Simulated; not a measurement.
Adsorption energy and surface dipole of H on the 1x1 (0001) surface of hexagonal La2O3 (cut with top plane O), one in a 2x2 cell, started at the site 'top O', worked from the runs' numbers; total energies count from the potentials' own zero.

Host crystal: hexagonal La2O3, with a band gap (PBE, scalar-relativistic without spin-orbit coupling).

These are PBE (plane waves to 420 eV, PAW) values and carry that method's errors.

Set-up: 41 atoms, 10.5 Å thick at the start under the adsorbate (thin: gaps and levels are the slab's own); mesh 3x3x1; 0.01 eV smearing; dipole correction on; 20 atoms held, the rest relaxed; held to the start's symmetry, so lower structures may exist; spin-polarised, ending with about 0.8 μB a cell; orders that need a larger cell were not tried, no spin-orbit, no U, no dispersion correction. At the end it is bonded to O. In PBE it is, or lies within 0.03 eV of, the lowest of the starts that converged.

```json
[
 {"quantity": "slab with the adsorbate", "value": "-113706.651 eV"},
 {"quantity": "clean slab, same cell and mesh", "value": "-113692.285 eV"},
 {"quantity": "reference, ½ H2(g)", "value": "-15.872 eV"},
 {"quantity": "area of the cell", "value": "53.79 Å²"},
 {"quantity": "change of the step from the bottom to the top vacuum level", "value": "-0.178 eV"}
]
```

**Question.** What is the adsorption energy against this reference?

**Answer.** E(slab + adsorbate) − E(slab) − E(reference) = 1.51 eV, so in this state the adsorbate is less stable than in the reference, at a coverage of 1.86 a nm².

**Question.** What dipole does adsorption add to the slab along the outward normal (Helmholtz relation, ε₀ = 0.005526 e/(V·Å))?

**Answer.** p = −ε₀·A·ΔV = 0.053 e·Å = 0.25 D; its positive end points to the vacuum, which lowers the vacuum level.
